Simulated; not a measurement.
A structure of Ni, three planes-slab on fcc Rh, six planes-slab (a run towards one local minimum of the spacing) (layers strained to one cell; started ferromagnetic) off equilibrium:

```
CELL_PARAMETERS angstrom
      2.66548     0.00000     0.00000
     -1.33274     2.30838     0.00000
      0.00000     0.00000    35.23200
ATOMIC_POSITIONS crystal
  Rh 0.33333 0.66667 0.25545
  Rh 0.66667 0.33333 0.31779
  Rh 0.00000 0.00000 0.38013
  Rh 0.33333 0.66667 0.44247
  Rh 0.66667 0.33333 0.50481
  Rh 0.00000 0.00000 0.56715
  Ni 0.33333 0.66667 0.63102
  Ni 0.00000 0.00000 0.68778
  Ni 0.66667 0.33333 0.74455
```
Starting moments (μB, in the order of the record's atoms Rh Rh Rh Rh Rh Rh Ni Ni Ni): 0.0 0.0 0.0 0.0 0.0 0.0 0.7 0.7 0.7.

Calculation: PBE+D3(BJ) (plane waves to 420 eV, PAW). Spin–orbit coupling is left out. Its k-point mesh 18×18×1, Fermi–Dirac width 0.05 eV. A dipole correction is on.

**Question.** What forces act on the atoms (eV/Å, in the order given)?

**Answer.** 
```csv
atom,Fx,Fy,Fz
Rh1,0.000,0.000,0.164
Rh2,0.000,0.000,-0.068
Rh3,0.000,0.000,-0.182
Rh4,0.000,0.000,0.077
Rh5,0.000,0.000,0.110
Rh6,0.000,0.000,0.748
Ni7,0.000,0.000,-0.384
Ni8,0.000,0.000,0.124
Ni9,0.000,0.000,-0.589
```
